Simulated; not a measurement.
Quick settings and what they miss: GaCuSe2 (P1, 8 atoms in the cell)

Self-consistent single point.

```xyz
8
Lattice="-2.8014 2.8014 5.5552 2.8014 -2.8014 5.5552 2.8014 2.8014 -5.5552" Properties=species:S:1:pos:R:3 pbc="T T T"
Ga     2.8134    -0.0176     2.7552
Ga     0.0029    -0.0034     5.5344
Cu    -0.0030     2.8131     2.7932
Cu     0.0031     0.0272     0.0265
Se     1.3854     1.3926    -1.4003
Se     1.3802     4.1781     1.3557
Se     1.4045     1.4149     4.1836
Se     1.4176    -1.4008     6.9724
```

Method: PBEsol, default PAW files made with PBE (plane waves).

Base settings: basis.ecutwfc = 30.9 Ry; kpoints.mp_grid.grid = 3 3 4; hamiltonian.xc = pbesol; hamiltonian.pseudopotentials = {kind: paw} (the program's default PAW files); scf.occupations.method = cold; scf.occupations.width = 0.0073 Ry.

Tight run (finer mesh or higher cutoff; not a proven limit): basis.ecutwfc: 30.9 Ry → 43.4 Ry; kpoints.mp_grid.grid: 3 3 4 → 5 5 6; scf.convergence.dr2_threshold: default (1e-07 eV) → 1e-09 eV. It gave pressure -0.89 GPa; largest force (vector length) 0.434 eV/Å.

Quick runs, as changes from the base:
- A: the base itself
- B: basis.ecutwfc: 30.9 Ry → 18.4 Ry; kpoints.mp_grid.grid: 3 3 4 → 1 1 1; scf.occupations.method: cold → methfessel_paxton; scf.occupations.width: 0.0073 Ry → 0.0147 Ry
- C: kpoints.mp_grid.grid: 3 3 4 → 4 4 4; hamiltonian.xc: pbesol → lda; scf.occupations.method: cold → gaussian; scf.occupations.width: 0.0073 Ry → 0.0147 Ry [LDA (PW92)]
- D: basis.ecutwfc: 30.9 Ry → 18.4 Ry; kpoints.mp_grid.grid: 3 3 4 → 3 3 3; scf.occupations.method: cold → fermi_dirac; scf.occupations.width: 0.0073 Ry → 0.01 Ry

Energies are extrapolated to zero smearing width, which holds to low order in the width alone.

Dashes: energy of C, another energy zero.

† marks runs with another functional, U, potentials or spin treatment: their distance from the tight run is not a convergence error alone.

The count of work is k-points × plane waves × bands × iterations; it is no time. 

Pressures in the table are the program's without its Pulay estimate, at a fixed set of plane waves; the tight run's value above holds the estimate.

The starting cell comes from a database of computed structures (which also holds hypothetical and non-ambient phases and stackings), without a prior relaxation at this level. Its atoms were displaced at random from the sites of space group no. 122. Spin polarisation is off. A gap is left out here, as mesh or smearing make it unsure.

```
run  energy less tight (meV/atom)  pressure less tight (GPa)  largest miss in a force vector (eV/Å)  count of work / tight
---  ----------------------------  -------------------------  -------------------------------------  ---------------------
A                             4.6                      -0.05                                  0.010                  0.072
B                          1367.8                     -52.28                                  0.287                 0.0022
C†                              –                      -2.26                                  0.030                   0.15
D                          1073.9                     -54.02                                  0.053                  0.027
```

Among the runs at the tight run's level, the energy misses run from 4.6 to 1367.8 meV/atom.

Left out of this page: 2 runs of the series outside the window shown, repeating another row's setting, or not comparable; 2 runs of the series with a known weakness of the program.

Keys are those of the program.
